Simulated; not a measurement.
Step 1 of the relaxation of Ga on the Sn site + 1 H in rutile SnO2, charge 0: positions (Å) and forces (eV/Å). Calculation: PBE, PAW (plane waves to 420 eV). 2×2×2 shifted k-points, no spin polarisation. The relaxation began from host sites, with small random moves. Other starts of this defect can end lower.

```
73
Lattice="9.6548 0.0000 0.0000 0.0000 9.6548 0.0000 0.0000 0.0000 9.7153" Properties=species:S:1:pos:R:3:forces:R:3 pbc="T T T"
Ga    -0.0340     0.0398     0.0293   -0.9530    1.1177   -2.3288
Sn     2.3764     2.3703     1.6373   -0.0730    0.4855   -1.2701
O      0.9401     3.8889     1.6233   -0.1983    0.2144    0.0448
O      1.4668     1.4354    -0.0379    0.0033   -0.1308    0.6598
O      3.3412     3.3413    -0.0021    0.2517    0.1940    0.4727
O      3.8856     0.9359     1.6223    0.0657   -0.3065    0.0874
Sn    -0.0448    -0.0396     3.2433   -1.9633    3.2075    1.2285
Sn     2.4178     2.4143     4.8656   -0.0048    0.1730   -0.2091
O      0.9279     3.8881     4.8538    0.0008    0.2891    0.0014
O      1.4660     1.5382     3.2338   -0.7380   -1.3689    0.2654
O      3.3406     3.3463     3.2326    0.1264    0.0763    0.0660
O      3.8926     0.9271     4.8516    0.0417   -0.1525   -0.0410
Sn     0.0118    -0.0313     6.5266    0.5686    1.0503    0.3024
Sn     2.4618     2.4470     8.1095   -1.3172   -0.8118   -0.1185
O      0.9319     3.9024     8.0974    0.1315    0.0523   -0.0715
O      1.4965     1.5095     6.4272   -0.1622   -0.3527    0.6488
O      3.3407     3.3472     6.4828    0.3961    0.3623   -0.1703
O      3.8886     0.9403     8.0995    0.3729   -0.1993   -0.0434
Sn    -0.0043     4.8195     0.0005    0.2075   -0.0408    0.0340
Sn     2.4628     7.2715     1.6357    3.8934   -4.7263   -3.8740
O      0.9183     8.6745     1.5847   -0.1242    0.2890    0.5944
O      1.5014     6.3113     0.0559   -0.0457    0.0200   -0.2695
O      3.3471     8.1509    -0.0550    0.3433    0.3782    1.0018
O      3.8891     5.7537     1.6172   -0.0462    0.1848    0.2027
Sn     0.0015     4.8320     3.2460   -0.4241   -0.7542   -0.3521
Sn     2.4205     7.2386     4.8630   -0.0752   -0.4146    0.6513
O      0.9394     8.7146     4.8553    0.0870   -0.1409   -0.6328
O      1.4718     6.3102     3.2410    0.2369    0.8732   -0.2293
O      3.3423     8.1693     3.2336   -0.3529    0.2276    0.0303
O      3.8852     5.7600     4.8549   -0.0627    0.1323   -0.0355
Sn    -0.0043     4.8203     6.4734    0.0727   -0.3031    0.2486
Sn     2.4251     7.2597     8.0401   -0.7466   -0.4186    1.6122
O      0.9910     8.7099     8.1101   -0.6819    0.4120    0.4673
O      1.4854     6.3003     6.4781   -0.0829   -0.1037   -0.4437
O      3.3452     8.1725     6.4852    0.3613    0.2388   -0.8216
O      3.8933     5.7701     8.0962    0.0749   -0.1295   -0.1495
Sn     4.8301    -0.0048     0.0071   -0.0465   -0.1555   -0.3268
Sn     7.2034     2.4052     1.5734    0.9771    0.2264    0.8342
O      5.7671     3.8930     1.6126   -0.2200    0.1136    0.0170
O      6.3417     1.4326     0.0135   -0.4698   -0.0464   -0.5378
O      8.1634     3.3322    -0.0569   -0.0616    0.1790    0.3825
O      8.7380     0.9708     1.5752    0.9160   -1.1933    0.2534
Sn     4.8225    -0.0071     3.2358    0.7736    0.5943   -0.0640
Sn     7.2324     2.4129     4.8598    0.4304    0.0961   -0.4011
O      5.7593     3.8964     4.8660   -0.1689    0.1014   -0.0770
O      6.3118     1.4811     3.2462   -0.1711   -0.1209   -0.2456
O      8.1769     3.3521     3.2458   -0.2145   -0.0843   -0.3005
O      8.7220     0.9427     4.8577    0.2410   -0.4383    0.0029
Sn     4.8210    -0.0032     6.4823    0.1163    0.0613    0.1245
Sn     7.2093     2.3798     8.0581    1.1450   -0.1916    0.6719
O      5.7698     3.8961     8.0970   -0.2035    0.0103   -0.0658
O      6.3020     1.4739     6.4730   -0.3076   -0.1936   -0.2627
O      8.1674     3.3477     6.4718   -0.0808    0.0581   -0.0900
O      8.7767     0.9344     8.0734   -0.4183    0.0866    0.8600
Sn     4.8192     4.8253     0.0031    0.1386    0.0684   -0.2070
Sn     7.2832     7.2433     1.5765   -1.1041   -0.3233    0.6743
O      5.7617     8.7193     1.6104   -0.2464   -0.0256    0.3293
O      6.3085     6.3014     0.0066   -0.2771   -0.2745   -0.2921
O      8.1435     8.1561     0.0476    1.2180    1.0216   -1.0849
O      8.7138     5.7660     1.6174    0.3508   -0.2875    0.2261
Sn     4.8232     4.8320     3.2319    0.2233   -0.3050    0.1052
Sn     7.2484     7.2358     4.8572   -0.3101    0.0336    0.2898
O      5.7589     8.7273     4.8515    0.0122   -0.2029    0.1112
O      6.2997     6.3076     3.2430    0.1431    0.1632   -0.1641
O      8.1154     8.1812     3.2431    0.7650    0.2804   -0.1764
O      8.7155     5.7609     4.8646    0.0514    0.1769   -0.0572
Sn     4.8198     4.8226     6.4766    0.0001   -0.1303    0.1589
Sn     7.2402     7.1953     8.0574    0.1963    0.9403    1.3824
O      5.7652     8.7176     8.1033   -0.0266   -0.0459   -0.2614
O      6.3008     6.3026     6.4806    0.0000    0.0436   -0.4094
O      8.2064     8.2149     6.5085   -0.9204   -1.0300   -0.6051
O      8.7217     5.7671     8.0893    0.1834   -0.1446   -0.0568
H      1.3145    -1.3713     2.3968   -1.8178    1.3139    1.7026
```

The cell's energy here lies 3.80 eV above the relaxed end, reached after 16 steps.
